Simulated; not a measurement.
Cell and atoms of molten Ti20O39Cl2: The frame is taken from the liquid, at a set temperature of 2600 K (mean kinetic temperature of the stretch 2556 K), run with the CHGNet potential and a short-range wall. Anions were pushed apart under 1.9 Å during the dynamics, to hinder bonds among them. The volume is set by the preparation, not predicted. It is a model cell: composition and starting density were chosen by hand, and all elements were melted together. The stretch lasted under a few ps.

```xyz
61
Lattice="9.1881 0.0000 0.0000 0.0000 9.1881 0.0000 0.0000 0.0000 9.1881" Properties=species:S:1:pos:R:3 pbc="T T T"
Ti     2.3724     2.0799     2.4524
Ti     6.0856     1.2776     3.7053
Ti     5.7921     7.6475     0.6767
Ti     0.4142     7.1625     0.3969
Ti     0.8404     1.0002     8.3105
Ti     3.4269     8.7603     1.6273
Ti     8.4566     0.4208     2.4408
Ti     6.5474     4.7641     5.4669
Ti     0.0894     4.4235     7.1369
Ti     2.5895     4.0225     4.9108
Ti     0.9985     4.8857     2.5365
Ti     6.3721     8.0653     5.9114
Ti     5.6107     2.2936     7.1288
Ti     5.4507     5.1918     8.5462
Ti     7.3612     5.1305     2.1283
Ti     0.8939     7.2100     4.9176
Ti     2.5008     3.4480     8.7587
Ti     5.3759     2.2500     0.9615
Ti     3.5775     6.1621     6.8952
Ti     0.2108     1.4147     5.3545
O      4.5656     1.2962     2.9547
O      6.6506     6.1512     9.1777
O      3.0708     4.0883     3.2248
O      4.5572     7.5671     7.9357
O      0.5539     1.4666     1.8751
O      2.1376     8.4597     0.3944
O      6.6305     4.1604     7.5553
O      1.7979     4.4631     1.0840
O      7.9184     1.2938     4.0962
O      4.4141     7.1917     1.5661
O      8.5651     3.8884     2.4793
O      3.4159     2.3135     0.8685
O      0.9573     5.0203     4.4820
O      5.6702     8.5389     4.1870
O      0.8057     6.4361     8.0992
O      9.1653     8.7797     0.2190
O      9.0486     6.1582     1.7364
O      0.6212     3.1772     8.3046
O      1.0095     0.2085     6.7603
O      4.1921     3.6220     7.7040
O      6.3329     0.5286     6.8871
O      7.1783     8.5932     1.4668
O      8.2924     4.9957     5.7847
O      6.4759     5.3131     3.6739
O      6.9797     1.6536     2.1291
O      2.3356     0.3126     2.8623
O      2.3475     1.6437     8.6458
O      1.5815     2.5339     4.5122
O      2.0638     4.6922     7.0123
O      6.2081     2.7939     5.2192
O      6.0891     6.3187     6.3045
O      5.9900     4.1929     1.4740
O      5.0324     0.3140     0.6552
O      2.3464     7.1799     5.9234
O      8.5945     2.6741     6.3842
O      6.4824     1.9722     8.7395
O      3.6214     5.5417     8.8349
O      4.0816     4.9621     5.6417
O      9.1595     8.5744     4.1450
Cl     2.0203     6.9657     3.0989
Cl     3.8466     0.2107     6.1210
```

Method: PBE, scalar-relativistic without spin-orbit coupling (plane waves to 420 eV, PAW). Sampling: the zone centre alone; Fermi-Dirac width 0.1 eV; no spin polarisation.

Problem. What static pressure (without the ions' kinetic part) does the frame have on this sampling and cutoff?

Solution. 6.14 GPa

Problem. Give the forces on the atoms.

Solution. 
```
atom     Fx     Fy     Fz
----  -----  -----  -----
Ti1   -0.20  -0.58   1.62
Ti2   -0.50  -0.28   3.60
Ti3    0.01   5.24  -2.00
Ti4    3.92   1.31  -2.06
Ti5   -2.65  -0.75   1.59
Ti6    0.45  -0.17  -3.03
Ti7   -1.21  -0.34  -0.92
Ti8   -1.08  -2.23  -1.28
Ti9    2.34   0.96   0.96
Ti10  -0.55   1.98   0.05
Ti11  -0.96  -0.71   1.22
Ti12  -4.17   4.52  -1.13
Ti13   1.20   0.06  -0.94
Ti14  -2.94  -3.80  -0.64
Ti15  -0.85  -0.76   0.04
Ti16   0.24  -2.00   1.77
Ti17   0.34   3.75  -1.44
Ti18   2.38  -1.83   0.85
Ti19  -1.61   1.85   2.11
Ti20  -0.77   1.22  -0.01
O21   -2.97   2.14  -1.88
O22    4.67   2.58   2.47
O23   -0.31  -1.14  -0.47
O24    1.53  -2.32  -0.48
O25    1.43   1.98  -0.57
O26    1.99  -0.90   1.12
O27   -0.06  -0.94  -1.35
O28    0.75  -1.62  -1.59
O29    2.91   0.05   2.03
O30   -0.45  -1.03   2.10
O31    0.89   0.14   0.35
O32    1.97   1.78   4.76
O33    1.30   1.22   0.60
O34    3.00  -0.14   2.21
O35   -2.11  -1.60  -1.59
O36   -2.67   3.52  -1.20
O37   -2.44  -0.86   2.26
O38   -0.44  -1.58   1.81
O39   -1.55   0.91  -2.17
O40    1.19  -3.73   0.61
O41    1.53  -2.14  -1.79
O42    0.30  -2.24   1.34
O43   -0.49   1.91  -0.87
O44    0.66   0.72   1.28
O45   -1.50   1.06  -1.09
O46    0.27   1.79   1.21
O47    0.53  -1.67  -3.39
O48   -0.85  -2.91   0.26
O49   -1.69  -1.40  -0.96
O50   -1.56   0.46   0.63
O51   -0.20   1.18   0.55
O52   -1.71  -1.80  -2.63
O53   -1.49  -0.81   0.34
O54   -0.80   0.22  -0.46
O55    1.81  -2.30  -1.28
O56   -1.19   1.38   0.65
O57    0.14  -0.54  -0.64
O58    1.15  -0.21  -1.27
O59    0.49  -0.55   0.65
Cl60   2.30   0.16  -1.79
Cl61   0.28   1.78  -0.12
```
(forces in eV/Å)
